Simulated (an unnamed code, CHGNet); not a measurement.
## CsCl-type TiCo, formation enthalpy

Reference value: -0.428 ± 0.009 eV/atom (measured, 298 K, copied from a table, unchecked, not corrected to a static lattice; as tabulated in Wang et al. (2021), doi:10.1038/s41598-021-94550-5).

```json
[
 {"level (code)": "CHGNet-r²SCAN", "value (eV/atom)": "-0.409", "difference (eV/atom)": "+0.019"},
 {"level (code)": "LDA (unnamed code)", "value (eV/atom)": "-0.450", "difference (eV/atom)": "-0.022"},
 {"level (code)": "PBE (unnamed code)", "value (eV/atom)": "-0.381", "difference (eV/atom)": "+0.047"},
 {"level (code)": "PBEsol (unnamed code)", "value (eV/atom)": "-0.406", "difference (eV/atom)": "+0.022"},
 {"level (code)": "PBE-D3(BJ) (unnamed code)", "value (eV/atom)": "-0.418", "difference (eV/atom)": "+0.010"},
 {"level (code)": "PBE-D4 (unnamed code)", "value (eV/atom)": "-0.376", "difference (eV/atom)": "+0.052"},
 {"level (code)": "rVV10 (unnamed code)", "value (eV/atom)": "-0.395", "difference (eV/atom)": "+0.033"},
 {"level (code)": "r²SCAN (unnamed code)", "value (eV/atom)": "-0.271", "difference (eV/atom)": "+0.157"},
 {"level (code)": "B3LYP (VWN-RPA form) (unnamed code)", "value (eV/atom)": "-0.182", "difference (eV/atom)": "+0.246"},
 {"level (code)": "HSE06 (unnamed code)", "value (eV/atom)": "-0.097", "difference (eV/atom)": "+0.331"},
 {"level (code)": "PBE0 (unnamed code)", "value (eV/atom)": "-0.035", "difference (eV/atom)": "+0.393"},
 {"level (code)": "r²SCAN0 (unnamed code)", "value (eV/atom)": "0.173", "difference (eV/atom)": "+0.601"}
]
```

Once the reference is moved by up to 0.100 eV/atom (a margin picked here for doubts on the reference and the settings, and for temperature and zero-point motion) and values within 0.010 eV/atom count as equal, the nearest can be PBE-D3(BJ) (+0.010 eV/atom), CHGNet-r²SCAN (+0.019 eV/atom), PBEsol (+0.022 eV/atom), LDA (-0.022 eV/atom), rVV10 (+0.033 eV/atom), PBE (+0.047 eV/atom), PBE-D4 (+0.052 eV/atom) or r²SCAN (+0.157 eV/atom). Of all the levels listed, r²SCAN0 (+0.601 eV/atom) misses by most.

The measured value isn't corrected to a static lattice, so vibrations enter the comparison.  B3LYP (VWN-RPA form), PBE0, r²SCAN0: the run of TiCo has no spin polarisation, so it can have missed a magnetic state. HSE06: exact exchange on metals is sensitive to the k mesh and can open a false gap. HSE06: the run warned that the count of filled bands differs between k points. PBE0: the ferromagnetic hcp cobalt used as the elemental reference relaxed to a cell stretched along c (4.42 Å, against 4.08 Å under B3LYP), so it may be in another state and the formation enthalpy is doubtful. Each level is taken at its own relaxed cell, except that HSE06's cobalt reference is a single-point run. Cutoffs differ between the levels. The unnamed code's density-functional and Hartree–Fock values are scalar-relativistic unless marked +SOC, with PAW data made under PBE.

Machine-learned potentials (CHGNet-r²SCAN) are trained on DFT data: a solid inside that data is no test of them.

Differences are worked out from the printed values.

The unnamed code is a first-principles code.
